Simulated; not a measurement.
# By hand: formation energy of SnSiGeC (R3m) from the elements

This concerns the formation energy of SnSiGeC (R3m) from the elements. Reaction: C (graphite) + Si (diamond) + Ge (diamond) + Sn (white tin) → SnSiGeC (R3m). Negative: the products are lower in energy. The value is per atom of the solid.

SnSiGeC (R3m), 4 atoms in the cell; this is a structure built by hand that this text hasn't matched to a measured one. Conventional cell: a = 3.7329 Å, b = 3.7329 Å, c = 18.3945 Å, α = 90.00°, β = 90.00°, γ = 120.00°.

Setting: static, neutral cells (PAW) whose structures rest at the PBE+D3(BJ) level. The program runs with its default PAW set. Other levels take these structures. The lattices are those relaxed with PBE+D3(BJ), so at other levels the solids can be strained. A dispersion term (D3(BJ), or D4 for r2SCAN) was computed beside these levels and is taken off wherever the name lacks it. The runs are scalar-relativistic, without spin-orbit coupling.

Total energies of the cells in eV, at zero smearing width. They compare only within one column; the weights balance every element.

```
cell            atoms  weight        r2SCAN
--------------  -----  ------  ------------
SnSiGeC (R3m)       4      +4  -11230.81071
C (graphite)        4      −1   -1006.66207
Si (diamond)        2      −2   -1278.13086
Ge (diamond)        2      −2   -8605.80989
Sn (white tin)      2      −2  -12077.02965
```

r2SCAN: 4 × (-11230.81071) − (-1006.66207) − 2 × (-1278.13086) − 2 × (-8605.80989) − 2 × (-12077.02965) = 5.360 eV; dividing by 16 atoms gives 0.34 eV/atom.

What follows from the r2SCAN value: A formula unit of SnSiGeC has 4 atoms, so it forms with 0.3350 × 4 = 1.340 eV, or 129.3 kJ/mol at 96.485 kJ/mol per eV.
